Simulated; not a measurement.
A bare Pt wire along [111], 19 atoms a period, stretched and compressed along its axis from its relaxed period of 6.695 Å, atoms relaxed at each length.

Method: PBE (plane waves to 420 eV, PAW). Mesh 1×1×10. No spin polarisation, so a magnetic state wasn't tested. Periodic along z alone, with about 11 Å of vacuum beside it. An idealised model, cut from the bulk lattice. It keeps the symmetry and period of its start, so it need not be a minimum against all distortions. Values not marked SOC lack spin–orbit coupling. Buckling under compression is shut out by symmetry and the short period. Energies are free energies at a Fermi–Dirac width of 0.05 eV, from the unstrained cell.

```csv
strain (%),energy (meV a period),axial force (nN)
-3.0,(withheld),(withheld)
-1.5,(withheld),(withheld)
0.0,0,0.00
+1.5,+46,+1.47
+3.0,+186,+2.96
+6.0,+725,+5.57
```

### Question
Some entries are withheld; supply them.

### Answer

- -1.5, energy (meV a period): +46
- -1.5, axial force (nN): -1.43
- -3.0, energy (meV a period): +178
- -3.0, axial force (nN): -2.76
